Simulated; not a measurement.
The reference is GaN in the zinc blende structure (space group F-43m, No. 216; a = 4.498 Å).

The other end (x = 1) is InN in the zinc blende structure (space group F-43m, No. 216): 15.62 Å³/atom, gap zero; this end may not be an ambient phase.

All numbers come from plane-wave PAW DFT at the r2SCAN level (unnamed code 500 eV), no spin-orbit coupling.

Base values:

- Valence-band top at Γ = 0.00, 0.00, 0.00 eV

The change: a fraction x = 0.5 of the Ga sites is given to In, ordered in a cell of 8 atoms (starting symmetry Cm) and fully relaxed.

Tabulated Pauling electronegativity and covalent radius: Ga 1.81, 1.22 Å; In 1.78, 1.42 Å.

Starting cell:

```yaml
crystal:
  lattice:
    - [0.00000, -2.38084, -2.38084]
    - [-2.38084, -2.38084, 4.76169]
    - [-4.76169, 2.38084, -2.38084]
  atoms:
    - { symbol: N, position: [0.31250, 0.62500, 0.43750] }
    - { symbol: N, position: [0.81250, 0.62500, 0.93750] }
    - { symbol: N, position: [0.06250, 0.12500, 0.68750] }
    - { symbol: N, position: [0.56250, 0.12500, 0.18750] }
    - { symbol: In, position: [0.00000, 0.00000, 0.00000] }
    - { symbol: Ga, position: [0.50000, 0.00000, 0.50000] }
    - { symbol: Ga, position: [0.75000, 0.50000, 0.25000] }
    - { symbol: In, position: [0.25000, 0.50000, 0.75000] }
```

### Question
How does this affect the valence-band top at Γ?

### Answer
The valence-band top at Γ (three highest levels, from the VBM) becomes 0.00, -0.11, -0.18 eV (base: 0.00, 0.00, 0.00 eV).

### Question
What happens to the mean first-shell distances?

### Answer
The mean first-shell distances amounts to Ga–N 1.968 Å (end compound 1.948 Å), In–N 2.149 Å (end compound 2.165 Å).

### Question
Predict the new deviation of the volume from the linear.

### Answer
The deviation of the volume from the linear (Vegard-type) interpolation comes out as -1.2 %.

Each cell is one ordered arrangement of few atoms, which overstates ordering effects compared with a random alloy. No phonon test of stability was made. The final runs are not spin-polarised. This is not the structure that GaN has at room temperature and ambient pressure. This is not the structure that InN has at room temperature and ambient pressure. A zero or small gap of InN can be the functional's error rather than a property of the material.
